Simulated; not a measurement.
The reference is Be2C (space group Fm-3m, No. 225; a = 4.3284 Å).

(Cell as relaxed with PBE.)

Levels (PAW): PBE (420 eV, no spin-orbit coupling); PBEsol (420 eV, no spin-orbit coupling).

Each level relaxes its own structure.

| base | PBE | PBEsol |
|---|---|---|
| volume per atom | 6.76 Å³ | 6.68 Å³ |
| lattice parameter a | 4.328 Å | 4.311 Å |
| band gap | 1.17 eV | 1.08 eV |

One thing is altered: electrons 2.0×10^22 cm⁻³, on a uniform background at fixed cell.

```json
[
 {"quantity": "Fermi level relative to the doped band's edge (positive inside the band; to 0.05 eV)", "PBE": "+2.70 eV", "PBEsol": "?"},
 {"quantity": "shift of the gap caused by the change", "PBE": "-0.13 eV", "PBEsol": "?"},
 {"quantity": "gap between the host's bands", "PBE": "1.04 eV", "PBEsol": "?"},
 {"quantity": "gap character", "PBE": "indirect, Γ → X", "PBEsol": "?"}
]
```

Task: Predict the PBEsol column.

Result: 
- Fermi level relative to the doped band's edge (positive inside the band; to 0.05 eV), PBEsol: +2.70 eV
- shift of the gap caused by the change, PBEsol: -0.09 eV
- gap between the host's bands, PBEsol: 0.99 eV
- gap character, PBEsol: indirect, Γ → X

PBE's shift of the gap caused by the change lies 0.050 eV below PBEsol's; PBE's gap between the host's bands lies 0.044 eV above PBEsol's; the two agree on the Fermi level from band edge and gap character. Neither level is exact; PBEsol is the comparison here, not a measurement.

Charged cell with a jellium background: band edges are those of the host's band count, energies are not comparable with the neutral cell, and many-body gap narrowing is missing. Whether these cells are dynamically stable was not tested.
